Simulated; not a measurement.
Start of a relaxation of rock salt NbN, (001) cell, strained to MgO (NbN held in this type, which need not be the stable form; held in plane at the lattice of MgO):

```xyz
4
Lattice="3.0078 0.0000 0.0000 0.0000 3.0078 0.0000 0.0000 0.0000 4.5599" Properties=species:S:1:pos:R:3 pbc="T T T"
Nb     0.0000     0.0000     0.0000
N      1.5039     1.5039     0.0000
Nb     1.5039     1.5039     2.2799
N      0.0000     0.0000     2.2799
```

Level of theory: PBE (plane waves to 420 eV, PAW). Spin–orbit coupling is left out; the runs are not spin-polarised. Its k-point mesh 12×12×8, Fermi–Dirac width 0.05 eV.

Held fixed: cell quantities a, b, angles; free forces relaxed under 0.01 eV/Å.

Question: What does it relax into, and how much energy is released?

Answer: The energy falls by 0.007 eV, and the end has space group I4/mmm, which the start had and the run cannot lower.

```xyz
4
Lattice="3.0078 0.0000 0.0000 0.0000 3.0078 0.0000 0.0000 0.0000 4.5152" Properties=species:S:1:pos:R:3 pbc="T T T"
Nb     0.0000     0.0000     0.0000
N      1.5039     1.5039     0.0000
Nb     1.5039     1.5039     2.2576
N      0.0000     0.0000     2.2576
```
